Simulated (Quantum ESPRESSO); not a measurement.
## Several settings converged on Rh (Fm-3m, 1 atom in the cell)

```xyz
1
Lattice="0.0000 1.9095 1.9095 1.9095 0.0000 1.9095 1.9095 1.9095 0.0000" Properties=species:S:1:pos:R:3 pbc="T T T"
Rh     0.0000     0.0000     0.0000
```

Base method: PBE, PSlibrary PAW (PBE) pseudopotentials (plane waves; Quantum ESPRESSO).

Base settings: ecutwfc = 60 Ry; ecutrho = 420 Ry; occupations = smearing; smearing = fermi-dirac; degauss = 0.0073499 Ry; potentials = {Rh: Rh.pbe-spn-kjpaw_psl.1.0.0.UPF}; K_POINTS = automatic 9 9 9 0 0 0; conv_thr = 1e-11 Ry; mixing_beta = 0.7.

The count of work is k-points × plane waves × bands × iterations; it is no time. 

**The cutoff for other potential files**

Level: DFT, PBE, plane waves, PseudoDojo stringent norm-conserving (PBE) pseudopotentials.

In this ladder: ecutrho = default; pseudopotentials = {Rh: Rh.upf}.

The second cell is the first with its lattice scaled by 0.98.

The mesh stays at the base's, so the ladder's end is converged at best in this setting alone.

Only quantities that move along the ladder and can be compared are tabulated.

| ecutwfc | free energy less the last step's (meV/atom) | energy of the compressed cell less the first (meV/atom) | pressure (GPa) | count of work / last |
|---|---|---|---|---|
| 40 Ry | 6328.40 | 22.14 | -225.58 | 0.095 |
| 50 Ry | 1785.89 | 62.94 | -88.75 | 0.15 |
| 63 Ry | 250.41 | 64.35 | -17.28 | 0.21 |
| 76 Ry | 19.94 | 62.23 | 0.47 | 0.28 |
| 90 Ry | 0.87 | 61.91 | 3.05 | 0.36 |
| 108 Ry | 0.53 | 61.91 | 3.09 | 0.47 |
| 135 Ry | 0.29 | 61.91 | 3.11 | 0.65 |
| 180 Ry | 0.00 | 61.91 | 3.10 | 1.0 |

Coarsest ecutwfc that holds the pressure within 1 GPa of the last step, with all finer ones: 90 Ry, at 0.36 of the last step's count of work; the step before is off by 2.6 GPa.

Coarsest ecutwfc that holds the energy of the compressed cell less the first within 2 meV/atom of the last step, with all finer ones: 76 Ry, at 0.28 of the last step's count of work; the step before is off by 2.4 meV/atom.

Coarsest ecutwfc that holds the free energy within 2 meV/atom of the last step, with all finer ones: 90 Ry, at 0.36 of the last step's count of work; the step before is off by 20 meV/atom.

The energy difference between the two cells stays within 1 meV/atom of the last step's from 76 Ry on, the total only from 90 Ry on: much of the error is common to both cells and cancels.

At the lowest cutoff the pressure lies 229 GPa under the last step's, the usual sign of Pulay stress in an incomplete plane-wave basis.

**The cutoff for the PSlibrary PAW file**

Level: DFT, PBE, plane waves, PSlibrary PAW (PBE, semicore) pseudopotentials.

Moved along: ecutrho.

The second cell is the first with its lattice scaled by 0.98.

The mesh stays at the base's, so the ladder's end is converged at best in this setting alone.

Only quantities that move along the ladder and can be compared are tabulated.

```tsv
ecutwfc	free energy less the last step's (meV/atom)	energy of the compressed cell less the first (meV/atom)	pressure (GPa)	count of work / last
27 Ry	9215.88	-103.68	-432.36	0.12
42 Ry	317.70	57.18	-16.69	0.21
51 Ry	90.83	60.48	-0.36	0.32
90 Ry	5.07	60.59	2.42	0.65
120 Ry	0.00	60.61	2.78	1.0
```

Coarsest ecutwfc that holds the free energy within 2 meV/atom: not settled: the last two steps still differ by 5.1 meV/atom, over half the tolerance, so the ladder does not show it.

Coarsest ecutwfc that holds the energy of the compressed cell less the first within 0.2 meV/atom of the last step, with all finer ones: 51 Ry, at 0.32 of the last step's count of work; the step before is off by 3.4 meV/atom.

Coarsest ecutwfc that holds the pressure within 1 GPa of the last step, with all finer ones: 90 Ry; the step before is off by 3.1 GPa.

At the lowest cutoff the pressure lies 435 GPa under the last step's, the usual sign of Pulay stress in an incomplete plane-wave basis.

**The relaxed cell against the cutoff**

In this ladder: calculation = vc-relax; tprnfor = default; tstress = default. Moved along: ecutrho.

The mesh stays at the base's, so the ladder's end is converged at best in this setting alone.

Only quantities that move along the ladder and can be compared are tabulated.

| ecutwfc | relaxed volume (Å³/atom) | relaxation steps |
|---|---|---|
| 30 Ry | 11.103 | 3 |
| 36 Ry | 12.451 | 3 |
| 42 Ry | 13.343 | 2 |
| 51 Ry | 13.907 | 2 |
| 60 Ry | 14.019 | 2 |
| 72 Ry | 14.036 | 2 |
| 90 Ry | 14.053 | 2 |
| 120 Ry | 14.075 | 2 |

State of the relaxed volume at the end of the ladder: still drifting one way, by 0.038 Å³/atom over the last two steps, so the last step is no safe reference.

At the lowest cutoff the cell relaxes to a volume 21 % smaller than at the highest.

On the base run: the starting cell has typed, rounded lattice constants, without a prior relaxation at this level. Its lattice was rescaled by up to half a per cent. Spin polarisation is off.
